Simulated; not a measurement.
Structure of molten silicon oxynitride (Si$_{24}$O$_{45}$N$_{2}$) (periodic cell): The frame is taken from the liquid, at a set temperature of 3500 K (mean kinetic temperature of the stretch 3660 K), run with the CHGNet potential and a short-range wall. O and N atoms were pushed apart under 1.9 Å during the dynamics, to hinder bonds among them. The volume is set by the preparation, not predicted. It is a model cell: composition and starting density were chosen by hand, and all elements were melted together. Levels lie close to the Fermi energy in this frame, and no moments were tried. The stretch lasted under a few ps.

```
N2O45Si24
1.0
   10.23401     0.00000     0.00000
    0.00000    10.23401     0.00000
    0.00000     0.00000    10.23401
Si O N
24 45 2
Cartesian
  0.70510  10.01468   8.61700
  2.37197   4.74275   7.76935
  9.00918   7.71329   2.15516
  9.04429   8.35651   9.80269
  1.06186   5.83533   1.41752
  6.17220   4.32133   0.64622
  9.17249   1.58908   1.50591
  6.83568   2.71863   3.25919
  5.19314   4.16069   8.33248
  3.53003   0.28003   9.39636
  1.59465   8.92513   2.86498
 10.03051   3.81307   3.29847
  2.17823   9.18166   5.92201
  4.04791  10.01333   4.39780
  5.10651   9.40633   6.73636
  6.03544   4.61315   5.56984
  2.51065   7.72061   0.42462
  3.42820   6.66310   5.99598
  8.61311   1.24085   8.72131
  0.81127   5.30861   5.31455
  8.46128   6.13943   4.39886
  4.05240   0.23996   2.05654
  5.81884   6.90393  10.02188
  7.34772   7.19340   7.67756
  6.22407   8.38626   7.31604
  7.82833   7.29528   3.53940
  4.99353   5.43346   0.86495
  5.75395   5.70210   8.79604
  4.63323   5.62746   5.21574
  5.71301   3.99932   6.91158
  1.19690   9.01419   4.63128
  4.42630   8.88401   2.82434
  5.61534  10.11129   5.38692
  6.40381   3.19941   1.61403
  8.21325   7.89377   0.71672
  9.92130   0.82127   8.32012
  9.75739   6.24269   5.22097
  3.58127   3.78154   7.63938
  4.74508   0.24543   0.23536
  9.64044   2.31395   3.01029
  2.15968   7.29358   2.17534
  4.49096   7.74961   0.14595
  0.92303   3.91127   4.11988
  2.33033   0.05028   1.90470
  9.82587   6.34589   1.74779
  5.62004   3.51659   9.66683
  7.28883   5.91006   5.50608
  7.22070   5.60789   0.45991
  7.63294   1.39074   3.73585
  2.18518   6.18605   5.06248
  1.07007   9.05003   7.03047
  8.21154   9.97238   9.68001
  2.54459   9.16116   9.04947
  2.72102   6.27899   7.55489
  6.02496   3.64287   4.33989
  2.93940   0.23087   5.32778
  2.54937   2.96294  10.05423
  8.58352   4.32362   3.76874
  0.91378   4.54121   6.78651
  0.20841   8.50957   9.25725
  9.20770   2.10986   0.09617
  7.57484   2.12997   8.00848
  1.80085   6.13065  10.19676
  4.27431   1.32576   3.32550
  0.39288   8.52760   1.91606
  8.65851   7.25176   8.69819
  4.32814   0.02586   7.98692
  0.67843   4.08277   1.70958
  1.94275   0.97565   9.50171
  1.48015   3.04535   9.34972
  3.88896   8.33055   5.89959
```

Calculation: PBE, scalar-relativistic without spin-orbit coupling (plane waves to 420 eV, PAW). Sampling: the zone centre alone; Fermi-Dirac width 0.1 eV; no spin polarisation. One k-point is coarse where levels lie close to the Fermi energy, as here: forces can move by some tenths of an eV/Å on a denser mesh.

Q: What static pressure (without the ions' kinetic part) does the frame have on this sampling and cutoff?

A: 25.3 kbar

Q: What forces act on the atoms?

A: 
```json
[
 {"atom": "Si1", "Fx": "9.72", "Fy": "-6.07", "Fz": "1.00"},
 {"atom": "Si2", "Fx": "-5.64", "Fy": "-1.28", "Fz": "0.54"},
 {"atom": "Si3", "Fx": "-0.12", "Fy": "-0.12", "Fz": "-0.25"},
 {"atom": "Si4", "Fx": "-4.12", "Fy": "5.79", "Fz": "-4.90"},
 {"atom": "Si5", "Fx": "0.44", "Fy": "-3.97", "Fz": "0.26"},
 {"atom": "Si6", "Fx": "-0.87", "Fy": "8.14", "Fz": "-0.57"},
 {"atom": "Si7", "Fx": "0.03", "Fy": "-2.39", "Fz": "5.41"},
 {"atom": "Si8", "Fx": "0.46", "Fy": "-1.36", "Fz": "-0.35"},
 {"atom": "Si9", "Fx": "-2.30", "Fy": "2.39", "Fz": "1.17"},
 {"atom": "Si10", "Fx": "-2.40", "Fy": "-2.37", "Fz": "-1.86"},
 {"atom": "Si11", "Fx": "1.49", "Fy": "0.73", "Fz": "0.96"},
 {"atom": "Si12", "Fx": "-7.24", "Fy": "-2.43", "Fz": "-11.40"},
 {"atom": "Si13", "Fx": "0.07", "Fy": "-1.00", "Fz": "0.45"},
 {"atom": "Si14", "Fx": "9.11", "Fy": "-0.38", "Fz": "-2.66"},
 {"atom": "Si15", "Fx": "-0.83", "Fy": "-0.03", "Fz": "1.90"},
 {"atom": "Si16", "Fx": "-1.26", "Fy": "6.33", "Fz": "-3.25"},
 {"atom": "Si17", "Fx": "3.73", "Fy": "-0.35", "Fz": "-2.69"},
 {"atom": "Si18", "Fx": "2.76", "Fy": "-2.64", "Fz": "-0.53"},
 {"atom": "Si19", "Fx": "-10.90", "Fy": "2.31", "Fz": "6.62"},
 {"atom": "Si20", "Fx": "3.69", "Fy": "-3.22", "Fz": "1.10"},
 {"atom": "Si21", "Fx": "-4.23", "Fy": "-4.77", "Fz": "0.20"},
 {"atom": "Si22", "Fx": "0.04", "Fy": "-1.60", "Fz": "-2.16"},
 {"atom": "Si23", "Fx": "-1.05", "Fy": "-5.82", "Fz": "2.74"},
 {"atom": "Si24", "Fx": "-0.33", "Fy": "-0.27", "Fz": "0.56"},
 {"atom": "O25", "Fx": "0.95", "Fy": "-0.12", "Fz": "0.64"},
 {"atom": "O26", "Fx": "2.84", "Fy": "2.38", "Fz": "-4.10"},
 {"atom": "O27", "Fx": "-1.06", "Fy": "0.62", "Fz": "0.67"},
 {"atom": "O28", "Fx": "-1.40", "Fy": "1.11", "Fz": "-3.54"},
 {"atom": "O29", "Fx": "-0.12", "Fy": "0.73", "Fz": "2.42"},
 {"atom": "O30", "Fx": "3.03", "Fy": "-2.34", "Fz": "-0.61"},
 {"atom": "O31", "Fx": "0.06", "Fy": "-1.58", "Fz": "-5.46"},
 {"atom": "O32", "Fx": "-1.51", "Fy": "4.44", "Fz": "1.96"},
 {"atom": "O33", "Fx": "-2.36", "Fy": "0.63", "Fz": "-1.57"},
 {"atom": "O34", "Fx": "2.50", "Fy": "-5.35", "Fz": "7.75"},
 {"atom": "O35", "Fx": "-2.14", "Fy": "-1.12", "Fz": "7.77"},
 {"atom": "O36", "Fx": "6.72", "Fy": "0.42", "Fz": "-5.72"},
 {"atom": "O37", "Fx": "2.63", "Fy": "1.07", "Fz": "0.61"},
 {"atom": "O38", "Fx": "2.74", "Fy": "-0.79", "Fz": "1.65"},
 {"atom": "O39", "Fx": "-1.96", "Fy": "1.34", "Fz": "4.48"},
 {"atom": "O40", "Fx": "0.50", "Fy": "-2.34", "Fz": "-3.00"},
 {"atom": "O41", "Fx": "1.40", "Fy": "-1.23", "Fz": "-0.28"},
 {"atom": "O42", "Fx": "-2.40", "Fy": "1.30", "Fz": "-0.12"},
 {"atom": "O43", "Fx": "10.02", "Fy": "4.91", "Fz": "11.48"},
 {"atom": "O44", "Fx": "0.19", "Fy": "-1.92", "Fz": "1.88"},
 {"atom": "O45", "Fx": "-1.43", "Fy": "-0.40", "Fz": "1.28"},
 {"atom": "O46", "Fx": "-0.84", "Fy": "-4.77", "Fz": "-2.19"},
 {"atom": "O47", "Fx": "-1.89", "Fy": "-2.66", "Fz": "0.41"},
 {"atom": "O48", "Fx": "1.35", "Fy": "0.03", "Fz": "0.05"},
 {"atom": "O49", "Fx": "-2.86", "Fy": "2.25", "Fz": "-1.64"},
 {"atom": "O50", "Fx": "-1.72", "Fy": "0.30", "Fz": "-0.77"},
 {"atom": "O51", "Fx": "-0.49", "Fy": "2.37", "Fz": "2.06"},
 {"atom": "O52", "Fx": "1.19", "Fy": "-0.81", "Fz": "-1.43"},
 {"atom": "O53", "Fx": "0.02", "Fy": "-3.58", "Fz": "2.34"},
 {"atom": "O54", "Fx": "2.10", "Fy": "1.88", "Fz": "-1.50"},
 {"atom": "O55", "Fx": "0.58", "Fy": "-1.31", "Fz": "-1.66"},
 {"atom": "O56", "Fx": "-2.87", "Fy": "4.05", "Fz": "2.15"},
 {"atom": "O57", "Fx": "-4.82", "Fy": "2.44", "Fz": "-2.35"},
 {"atom": "O58", "Fx": "-1.25", "Fy": "4.20", "Fz": "0.39"},
 {"atom": "O59", "Fx": "1.48", "Fy": "0.58", "Fz": "-0.28"},
 {"atom": "O60", "Fx": "4.92", "Fy": "2.79", "Fz": "0.06"},
 {"atom": "O61", "Fx": "-0.41", "Fy": "1.67", "Fz": "-4.13"},
 {"atom": "O62", "Fx": "0.36", "Fy": "-0.50", "Fz": "-0.18"},
 {"atom": "O63", "Fx": "0.10", "Fy": "1.58", "Fz": "1.20"},
 {"atom": "O64", "Fx": "0.06", "Fy": "-2.98", "Fz": "-0.84"},
 {"atom": "O65", "Fx": "-6.18", "Fy": "2.08", "Fz": "0.55"},
 {"atom": "O66", "Fx": "-2.26", "Fy": "-1.15", "Fz": "-2.40"},
 {"atom": "O67", "Fx": "1.80", "Fy": "0.46", "Fz": "-2.54"},
 {"atom": "O68", "Fx": "0.23", "Fy": "4.23", "Fz": "0.72"},
 {"atom": "O69", "Fx": "-1.21", "Fy": "-1.51", "Fz": "-2.03"},
 {"atom": "N70", "Fx": "6.37", "Fy": "1.44", "Fz": "3.11"},
 {"atom": "N71", "Fx": "-3.20", "Fy": "-0.44", "Fz": "0.42"}
]
```
(forces in eV/Å)
